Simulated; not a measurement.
By hand: formation energy of BeSi (zinc blende, F-43m) from the elements

Consider the formation energy of BeSi (zinc blende, F-43m) from the elements. Reaction: Si (diamond) + Be (hcp) → BeSi (zinc blende). Negative: the products are lower in energy. The value is per atom of the solid.

BeSi (zinc blende, F-43m), 2 atoms in the cell; this is a structure built by hand that this text hasn't matched to a measured one. Conventional cell: a = b = c = 5.141 Å, α = β = γ = 90.00°.

Setting: static, neutral cells (PAW) whose structures rest at the PBE level. The program runs with its default PAW set. Other levels take these structures. The lattices are those relaxed with PBE, so at other levels the solids can be strained, which adds to the spread. A dispersion term (D3(BJ), or D4 for r2SCAN) was computed beside these levels and is taken off wherever the name lacks it.

Total energies of the cells in eV, at zero smearing width. They compare only within one column; the weights balance every element.

```
cell                atoms  weight       r2SCAN    r2SCAN+D4
------------------  -----  ------  -----------  -----------
BeSi (zinc blende)      2      +2   -730.45062   -730.61676
Si (diamond)            2      −1  -1278.13039  -1278.36436
Be (hcp)                2      −1   -186.67522   -186.76431
```

r2SCAN: 2 × (-730.45062) − (-1278.13039) − (-186.67522) = 3.904 eV; dividing by 4 atoms gives 0.98 eV/atom.

r2SCAN+D4: 2 × (-730.61676) − (-1278.36436) − (-186.76431) = 3.895 eV; dividing by 4 atoms gives 0.97 eV/atom.

What follows from the r2SCAN value: A formula unit of BeSi has 2 atoms, so it forms with 0.9761 × 2 = 1.952 eV, or 188.3 kJ/mol at 96.485 kJ/mol per eV.
